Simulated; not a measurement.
Base system: HfO$_{2}$ (space group P4_2/nmc, No. 137; a = 3.604 Å, c = 5.264 Å).

The values are results of PBE, scalar-relativistic without spin-orbit coupling, not measurements.

Carriers are added at fixed cell with a uniform background, the atoms are relaxed, and the runs are not spin-polarised; the Fermi–Dirac width is that of 300 K.

One change was made to it. Results:

The gap between the host's bands decreases by 0.81 eV to 3.86 eV; the Fermi level relative to the doped band's edge (positive inside the band; to 0.05 eV) is +0.55 eV; the gap character becomes indirect, M → Γ (base: indirect, Z → Γ).

Problem. Which change produced these results?
A. electrons 1.0×10^22 cm⁻³
B. electrons 3.0×10^21 cm⁻³
C. electrons 7.0×10^21 cm⁻³
D. holes 1.0×10^22 cm⁻³

Solution. D, holes 1.0×10^22 cm⁻³. With these holes the oxygen atoms relax from z = 0.193 to 0.249, almost to the positions of cubic fluorite (0.25), so the change of the gap includes that of the structure. For comparison, the gap between the host's bands in the other runs: electrons 1.0×10^22 cm⁻³ gives 4.67 eV; electrons 7.0×10^21 cm⁻³ gives 4.67 eV; electrons 3.0×10^21 cm⁻³ gives 4.66 eV.

Carriers are added with a uniform compensating background; total energy and stress of such cells depend on the potential's zero and are not compared; many-body gap narrowing is missing at this level. Spin-orbit coupling, missing from the scalar runs, can matter with Hf. Whether these cells are dynamically stable was not tested. This is not the structure that HfO2 has at room temperature and ambient pressure.
